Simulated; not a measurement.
## CsPbI3, pressure series

Base system: CsPbI3 in the cubic perovskite structure (space group Pm-3m, No. 221; a = 6.2473 Å).

Cell and atoms are relaxed at each pressure.

Method: PBEsol (PAW; 420 eV plane waves; spin-orbit coupling left out).

```json
[
 {"variant": "base", "band gap": "1.19 eV", "volume per atom": "48.76 Å³"},
 {"variant": "pressure −2 GPa", "band gap": "1.65 eV", "volume per atom": "58.13 Å³"},
 {"variant": "pressure −1 GPa", "band gap": "1.40 eV", "volume per atom": "52.17 Å³"},
 {"variant": "pressure 1.8 GPa", "band gap": "0.87 eV", "volume per atom": "(withheld)"},
 {"variant": "pressure 4.2 GPa", "band gap": "0.52 eV", "volume per atom": "41.41 Å³"},
 {"variant": "pressure 9 GPa", "band gap": "zero", "volume per atom": "(withheld)"},
 {"variant": "pressure 18 GPa", "band gap": "zero", "volume per atom": "(withheld)"},
 {"variant": "pressure 30 GPa", "band gap": "zero", "volume per atom": "(withheld)"},
 {"variant": "pressure 45 GPa", "band gap": "zero", "volume per atom": "26.52 Å³"},
 {"variant": "pressure 60 GPa", "band gap": "zero", "volume per atom": "24.64 Å³"}
]
```

Question: What belongs in the blanks?

Answer: 
- pressure 1.8 GPa, volume per atom: 44.81 Å³
- pressure 9 GPa, volume per atom: 37.17 Å³
- pressure 18 GPa, volume per atom: 32.69 Å³
- pressure 30 GPa, volume per atom: 29.23 Å³

A case with no gap was solved on a k-mesh chosen for an insulator, which is coarse for it. Spin-orbit coupling, missing from the scalar runs, can matter with I and Pb. Load acts through the strain it causes; cell and atoms are relaxed under it. Stability against distortions was not tested. No other phases were tried under pressure. The final runs are not spin-polarised. Many cubic perovskites are stable only at high temperature; tilts and polar distortions were not tested. This is not the structure that CsPbI3 has at room temperature and ambient pressure. The zero or small gap of CsPbI3 under pressure 9 GPa, CsPbI3 under pressure 18 GPa, CsPbI3 under pressure 30 GPa and CsPbI3 under pressure 45 GPa can change with the level of theory.
